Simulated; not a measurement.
**Carrier properties of BeSe under load (space group Imm2)**

Here is the system:

```xyz
2
Lattice="-0.0089 2.5724 2.5877 2.5724 -0.0089 2.5877 2.5635 2.5635 0.0000" Properties=species:S:1:pos:R:3 pbc="T T T"
Be     0.0000     0.0000    -0.0018
Se     1.2817     1.2817     1.2957
```

Computed with r2SCAN with spin-orbit coupling, rigid bands (plane waves, PAW). Condition of this run: uniaxial stress along [110] of 1 GPa (compression positive) (the target of the relaxation). How the cell was made: cell and atoms relaxed with r2SCAN, then loaded as said.

```json
{
  "band_gap": "2.94 eV",
  "electron conductivity mass (300 K, dilute)": "0.40 (x), 0.40 (y), 0.29 (z) mₑ",
  "hole conductivity mass (300 K, dilute)": "0.56 (x), 0.56 (y), 0.62 (z) mₑ",
  "effective density of states N_c (300 K)": "1.4e19 cm⁻³",
  "effective density of states N_v (300 K)": "1.3e19 cm⁻³",
  "density_of_states_mass_electrons": "0.68 mₑ",
  "density_of_states_mass_holes": "0.66 mₑ",
  "Seebeck coefficient, n-type 1e19 cm⁻³, 300 K": "-263 μV/K",
  "best n-type power factor at 300 K for τ = 10 fs (best axis; densities from 1e16 to 1e21 cm⁻³ tried, whether or not they can be reached)": "8.3 μW/(cm·K²) at 1e20 cm⁻³",
  "Seebeck coefficient, p-type 1e19 cm⁻³, 300 K": "285 μV/K",
  "best p-type power factor at 300 K for τ = 10 fs (best axis; densities from 1e16 to 1e21 cm⁻³ tried, whether or not they can be reached)": "7.3 μW/(cm·K²) at 3e20 cm⁻³"
}
```

Rigid bands; masses and Seebeck coefficients take one relaxation time τ for all states and one kind of carrier; polarons and phonon drag are left out.
